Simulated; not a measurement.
# How far PBE and r2SCAN part for TiSi2, tensor shear ε_yz = −0.28 %

Start from TiSi$_{2}$ (space group Fddd, No. 70; a = 4.806 Å, b = 8.265 Å, c = 8.565 Å). Axes: x, y, z lie along a, b, c of the conventional cell.

(Cell as relaxed with PBE.)

Levels (PAW, earlier PAW set): PBE (420 eV, scalar-relativistic without spin-orbit coupling); r2SCAN (500 eV, no spin-orbit coupling).

Each level relaxes its own structure.

| base | PBE | r2SCAN |
|---|---|---|
| volume per atom | 14.18 Å³ | 13.97 Å³ |
| band gap | zero | zero |

Now apply this change: tensor shear ε_yz = −0.28 % (engineering shear γ = -0.0056); the atoms relax in the strained cell.

| quantity | PBE | r2SCAN |
|---|---|---|
| pressure (mean of the normal stresses, compression positive) | 0.0 GPa | 0.0 GPa |
| shortest interatomic distance | 2.532 Å | 2.517 Å |
| energy relative to the base (free energy F) | +0.1 meV/atom | +0.1 meV/atom |
| band gap | zero | zero |

PBE's shortest interatomic distance lies 0.015 Å above r2SCAN's (0.6 %); the two agree on the pressure, energy relative to the base and band gap. Neither level is exact; r2SCAN is the comparison here, not a measurement.

Without a gap, meshes like the base's 13×13×13 leave anisotropic stresses uncertain by several tenths of a GPa, and small strain energies with them. No phonon test of stability was made. The final runs are not spin-polarised.
